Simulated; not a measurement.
System: L1₀ (CuAu-type) CuAu. Method: r²SCAN (PAW).

Settings: plane-wave cutoff 600 eV, 24×24×18 k mesh (along the axes of the cell as run), Fermi–Dirac smearing of the program's default width, no spin polarisation, scalar-relativistic PAW data made under PBE.

Computed at the level's own relaxed cell.

Hill averages of the elastic tensor: K = 157.4 GPa, G = 28.7 GPa. Volume 14.529 Å³/atom, mean atomic mass 130.256 u.

**Question.** Work out the density, the sound velocities of a polycrystal and the elastic Debye temperature at this level.

**Answer.** ρ = 1.66054 × 130.256/14.529 = 14.887 g/cm³. v_l = √[(K + 4G/3)/ρ] = 3.625 km/s and v_t = √(G/ρ) = 1.388 km/s. The mean follows from 3/v_m³ = 1/v_l³ + 2/v_t³: v_m = 1.574 km/s. Θ_D = (ħ/k_B) v_m (6π²/V)^(1/3) = 76.38 K Å s/km × 1.574 × 1.5974 Å⁻¹ = 192 K, counting all atoms of the cell.

The program is an electronic-structure code.
